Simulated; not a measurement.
Take AlRu in the CsCl type structure (space group Pm-3m, No. 221; a = 2.977 Å; relaxed with 0.1 eV smearing) as the base. Axes: x, y, z lie along the cube axes.

Level of theory: PBEsol/PAW, no spin-orbit coupling.

Before the change:

- Shortest interatomic distance = 2.578 Å

It is then changed as follows: the cell is stretched by 2.71 % along x with no lateral relaxation, atoms relaxed at fixed cell.

Q: How does this affect the stress?

A: The stress (xx, yy, zz, yz, xz, xy; compression positive) amounts to (-8.3, -4.0, -4.0, 0.0, 0.0, 0.0) GPa.

Q: Predict the new energy relative to the base.

A: The energy rises by 9.6 meV/atom.

The cells carry an imposed strain or load. Stability against distortions was not tested. All final runs are without spin polarisation.
